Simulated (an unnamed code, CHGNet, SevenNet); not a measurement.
# How the c axis length of AlB2-type NbAu2 moves with the method

No measured value is used here.

```
level (code)              value (Å)
------------------------  ---------
CHGNet 0.3.0 (CHGNet)             …
CHGNet-r²SCAN (CHGNet)        2.705
SevenNet-l3i5 (SevenNet)      2.780
LDA (unnamed code)                  2.710
PBE (unnamed code)                      …
PBEsol (unnamed code)               2.729
r²SCAN (unnamed code)               2.744
```

Question: Fill in the missing entries.

Answer: 
- CHGNet 0.3.0 (CHGNet), value (Å): 2.808
- PBE (unnamed code), value (Å): 2.765

Density-functional levels without +SOC have no spin–orbit coupling. The unnamed code's density-functional and Hartree–Fock values are scalar-relativistic unless marked +SOC, with PAW data made under PBE.

Machine-learned potentials (CHGNet 0.3.0, CHGNet-r²SCAN, SevenNet-l3i5) are trained on DFT data, which may include these solids.
